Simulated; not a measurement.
# How the band gap of cubic perovskite LaAlO₃ (cubic high-temperature phase) moves with the method

No measured gap is given here. Rows without "(indirect)" don't state the kind of gap and needn't be direct: r²SCAN-D4's is indirect too, with a direct gap of 4.14 eV.

```json
[
 {"level (code)": "LDA+SOC", "value (eV)": "3.40 (indirect)", "cell (Å³/atom)": "11.06"},
 {"level (code)": "BLYP", "value (eV)": "3.70", "cell (Å³/atom)": "11.06"},
 {"level (code)": "PBE+SOC", "value (eV)": "3.49 (indirect)", "cell (Å³/atom)": "11.06"},
 {"level (code)": "revPBE", "value (eV)": "3.51", "cell (Å³/atom)": "11.28"},
 {"level (code)": "PBE-D4", "value (eV)": "3.54", "cell (Å³/atom)": "10.85"},
 {"level (code)": "r²SCAN-D4", "value (eV)": "4.03", "cell (Å³/atom)": "10.78"},
 {"level (code)": "r²SCAN+rVV10", "value (eV)": "3.99", "cell (Å³/atom)": "10.78"},
 {"level (code)": "PBE0+SOC", "value (eV)": "5.55 (indirect)", "cell (Å³/atom)": "11.06"},
 {"level (code)": "Hartree–Fock", "value (eV)": "13.02", "cell (Å³/atom)": "11.06"}
]
```

Computed values are for a static lattice. Levels without +SOC have no spin–orbit coupling; where heavier elements are present it shifts gaps, mostly down, and can invert bands.  revPBE, PBE-D4, r²SCAN-D4, r²SCAN+rVV10: the relaxation could not lower the start's symmetry, so the cell can be a saddle point above a distorted one. Values are at the measured cell; revPBE at the level's own relaxed cell; PBE-D4 at the level's own relaxed cell; r²SCAN-D4 at the level's own relaxed cell; r²SCAN+rVV10 at the level's own relaxed cell. Cutoffs and k meshes differ between the levels. The program's density-functional and Hartree–Fock values are scalar-relativistic unless marked +SOC, with PAW data made under PBE.

The program is a first-principles code.
